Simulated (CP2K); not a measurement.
## Input and output of a self-consistent single point for SbOF6 (Ia-3, 32 atoms in the cell) (CP2K)

Computed with LDA (Pade form), GPW, DZVP-MOLOPT-SR-GTH basis, GTH-PADE potentials (GTH_POTENTIALS) run with CP2K.

Input:

```
&GLOBAL
  PROJECT run
  RUN_TYPE ENERGY_FORCE
  PRINT_LEVEL LOW
&END GLOBAL
&FORCE_EVAL
  METHOD Quickstep
  STRESS_TENSOR ANALYTICAL
  &DFT
    BASIS_SET_FILE_NAME BASIS_MOLOPT
    POTENTIAL_FILE_NAME GTH_POTENTIALS
    &QS
      METHOD GPW
      EPS_DEFAULT 1E-11
    &END QS
    &MGRID
      CUTOFF 550
      REL_CUTOFF 40
      NGRIDS 5
    &END MGRID
    &SCF
      SCF_GUESS ATOMIC
      EPS_SCF 1E-6
      MAX_SCF 100
      ADDED_MOS 33
      &DIAGONALIZATION
        ALGORITHM STANDARD
      &END DIAGONALIZATION
      &MIXING
        METHOD BROYDEN_MIXING
        ALPHA 0.2
        NBUFFER 8
        BETA 1.5
      &END MIXING
      &SMEAR ON
        METHOD FERMI_DIRAC
        ELECTRONIC_TEMPERATURE [K] 580.23
      &END SMEAR
    &END SCF
    &KPOINTS
      SCHEME MONKHORST-PACK 3 3 3
    &END KPOINTS
    &XC
      &XC_FUNCTIONAL PADE
      &END XC_FUNCTIONAL
    &END XC
    &PRINT
      &MO
        EIGENVALUES T
        OCCUPATION_NUMBERS T
        NDIGITS 8
        FILENAME mo
        &EACH
          QS_SCF 0
        &END EACH
        ADD_LAST NUMERIC
      &END MO
      &MULLIKEN OFF
      &END MULLIKEN
    &END PRINT
  &END DFT
  &SUBSYS
    &CELL
      A 8.37735000 0.00000000 0.00000000
      B -2.79245000 7.89824100 0.00000000
      C -2.79245000 -3.94912000 6.84007700
      PERIODIC XYZ
    &END CELL
    &COORD
      Sb       4.18867500     0.00000000     0.00000000
      Sb       1.39622500     1.97456050     3.42003850
      Sb      -1.39622500    -1.97456000     3.42003850
      Sb      -1.39622500     3.94912050     0.00000000
      O        2.79245000    -1.97456000     3.42003850
      O        0.00000000     0.00000000     0.00000000
      O       -2.79245000     1.97456050     3.42003850
      O        2.79245000     3.94912050     0.00000000
      F        3.24611143    -3.59535782     6.43104040
      F       -0.45366143     7.54447882     0.40903660
      F        1.11312642     3.83657085     3.82907510
      F        1.67932358     0.11255015     3.01100190
      F        3.73925810     4.57963723     2.11385740
      F       -0.94680810    -0.63051623     4.72621960
      F        5.86375406     3.07739174     1.30618110
      F       -3.07130406     0.87172926     5.53389590
      F        5.86375406     5.51617101     0.10184875
      F       -3.07130406    -1.56705001     6.73822825
      F        0.94680810     1.51539639     5.23710496
      F        1.84564190     2.43372461     1.60297204
      F       -1.67932358     3.37235182     5.02301054
      F        4.47177358     0.57676918     1.81706646
      F       -2.33878857     5.39256378     3.31818975
      F        5.13123857    -1.44344278     3.52188725
      F       -4.47177358     4.63843984     4.82806835
      F        7.26422358    -0.68931884     2.01200865
      F        3.24611143     2.15191554     3.93092385
      F       -0.45366143     1.79720546     2.90915315
      F        3.07130406    -0.69532125     5.43204715
      F       -0.27885406     4.64444225     1.40802985
      F        0.94680810    -2.14591213     6.32919165
      F        1.84564190     6.09503313     0.51088535
    &END COORD
    &KIND Sb
      BASIS_SET DZVP-MOLOPT-SR-GTH
      POTENTIAL GTH-PADE-q5
    &END KIND
    &KIND O
      BASIS_SET DZVP-MOLOPT-SR-GTH
      POTENTIAL GTH-PADE-q6
    &END KIND
    &KIND F
      BASIS_SET DZVP-MOLOPT-SR-GTH
      POTENTIAL GTH-PADE-q7
    &END KIND
  &END SUBSYS
  &PRINT
    &FORCES ON
    &END FORCES
    &STRESS_TENSOR ON
    &END STRESS_TENSOR
  &END PRINT
&END FORCE_EVAL
```

Output (repeated stretches shortened):

```
 GLOBAL| Method name                                                        CP2K
 GLOBAL| Project name                                                        run
 GLOBAL| Run type                                                   ENERGY_FORCE

 TOTAL NUMBERS AND MAXIMUM NUMBERS

  Total number of            - Atomic kinds:                                   3
                             - Atoms:                                         32
                             - Shell sets:                                    32
                             - Shells:                                       160
                             - Primitive Cartesian functions:                160
                             - Cartesian basis functions:                    448
                             - Spherical basis functions:                    416

  Maximum angular momentum of- Orbital basis functions:                        2
                             - Local part of the GTH pseudopotential:          2
                             - Non-local part of the GTH pseudopotential:      4

 SCF PARAMETERS         Density guess:                                    ATOMIC
                        max_scf:                                             100
                        max_diis:                                              4
                        eps_scf:                                        1.00E-06
                        eps_diis:                                       1.00E-01
                        eps_eigval:                                     1.00E-05
                        level_shift [a.u.]:                             0.000000
                        added MOs                                        33    0
                        Mixing method:                            BROYDEN_MIXING
                                                charge density mixing in g-space
                        Smear method:                                FERMI_DIRAC
                        Electronic temperature [K]:                        580.2
                        Electronic temperature [a.u.]:                  1.84E-03
                        Accuracy threshold:                             1.00E-10
                        No outer SCF

 Extrapolation method: initial_guess

 Number of electrons:                                                        212
 Number of occupied orbitals:                                                106
 Number of molecular orbitals:                                               139

 Number of orbital functions:                                                416
 Number of independent orbital functions:                                    416

 SCF WAVEFUNCTION OPTIMIZATION

  Step     Update method      Time    Convergence         Total energy    Change
     1 NoMix/Diag. 0.20E+00      -     1.15316213      -666.2755955625 -6.66E+02
     2 Broy./Diag. 0.20E+00      -     0.25401803      -647.7677346224  1.85E+01
     3 Broy./Diag. 0.20E+00      -     0.47704921      -658.9838262689 -1.12E+01
     4 Broy./Diag. 0.20E+00      -     0.17344934      -670.9084276031 -1.19E+01
     5 Broy./Diag. 0.20E+00      -     0.13162540      -669.0940415386  1.81E+00
     6 Broy./Diag. 0.20E+00      -     0.23911625      -670.8485270694 -1.75E+00
     7 Broy./Diag. 0.20E+00      -     0.49309439      -669.1572313180  1.69E+00
   [... 26 lines left out ...]
    34 Broy./Diag. 0.20E+00      -     0.00000428      -666.2764007549 -6.58E-05
    35 Broy./Diag. 0.20E+00      -     0.00002264      -666.2766063341 -2.06E-04
    36 Broy./Diag. 0.20E+00      -     0.00002349      -666.2766893138 -8.30E-05
    37 Broy./Diag. 0.20E+00      -     0.00000412      -666.2766873941  1.92E-06
    38 Broy./Diag. 0.20E+00      -     0.00000091      -666.2766527064  3.47E-05

  *** SCF run converged in    38 steps ***

  Electronic density on regular grids:       -211.9999999954        0.0000000046
  Core density on regular grids:              211.9999999990       -0.0000000010
  Total charge density on r-space grids:        0.0000000036
  Total charge density g-space grids:           0.0000000036

  Overlap energy of the core charge distribution:               0.00000163555720
  Self energy of the core charge distribution:              -1729.96595658235856
  Core Hamiltonian energy:                                    482.13139497413630
  Hartree energy:                                             708.67011407204609
  Exchange-correlation energy:                               -127.09631995872112
  Electronic entropic energy:                                  -0.01588684891542
  Fermi energy:                                                -0.07443166363330

  Total energy:                                              -666.27665270637021
  Total energy (extrapolated to T->0):                       -666.26870928191249

 ENERGY| Total FORCE_EVAL ( QS ) energy [hartree]           -666.276633375607275

 FORCES| Atomic forces [hartree/bohr]
 FORCES|   Atom     x               y               z               |f|
 FORCES|      1  7.81496021E-15 -3.74473082E-15 -1.47711133E-15   8.79081736E-15
 FORCES|      2 -2.09743387E-15 -4.19737072E-15  8.14456146E-15   9.39952293E-15
 FORCES|      3 -3.55964672E-15 -7.20214414E-15  7.64568808E-15   1.10904694E-14
 FORCES|      4  2.22298209E-15 -7.26080715E-15  3.61008008E-15   8.40795147E-15
 FORCES|      5 -3.76885479E-14 -3.66907542E-14  1.88033236E-14   5.58587778E-14
 FORCES|      6  6.95193241E-15  1.12230956E-14 -1.86914940E-14   2.28836008E-14
   [... 21 lines left out ...]
 FORCES|     28 -5.80198184E-03  1.64677285E-04 -2.23483554E-03   6.21969467E-03
 FORCES|     29 -3.68082951E-03 -1.33506842E-03 -4.83273395E-03   6.21982564E-03
 FORCES|     30  3.68082951E-03  1.33506842E-03  4.83273395E-03   6.21982564E-03
 FORCES|     31 -2.08940963E-03  5.41515391E-03 -2.23453611E-03   6.21953986E-03
 FORCES|     32  2.08940963E-03 -5.41515391E-03  2.23453611E-03   6.21953986E-03
 FORCES| Sum     2.97990799E-14 -1.56924820E-13  9.97535388E-14
 FORCES| Total atomic force                                       1.88319284E-13

 STRESS| Analytical stress tensor [bar]
 STRESS|                        x                   y                   z
 STRESS|      x       -4.20001874457E+04  -3.00185268391E+00  -5.19198183956E+00
 STRESS|      y       -3.00185268391E+00  -4.20022474947E+04  -7.37530658822E+00
 STRESS|      z       -5.19198183956E+00  -7.37530658822E+00  -4.20107062514E+04
 STRESS| 1/3 Trace                                            -4.20043803972E+04
```

The run converged in 38 iterations.

The starting cell comes from a database of computed structures (which also holds hypothetical and non-ambient phases and stackings), without a prior relaxation at this level. Values carry the incompleteness of an atom-centred basis. With a pressure of about -4 GPa the cell is away from its equilibrium volume at this level. The run gives no clean gap (levels at the Fermi energy touch, overlap or are partly filled at this smearing), which alone does not show that the compound is a metal. It was run without spin polarisation, although each formula unit has an odd number of electrons, so a magnetic state may lie lower and open a gap. The cell holds single O atoms between SbF6 octahedra, not the O2 units of the known dioxygenyl salt O2SbF6, and is best read as a hypothetical structure.

Cost on one core of a shared machine: roughly 4 min.
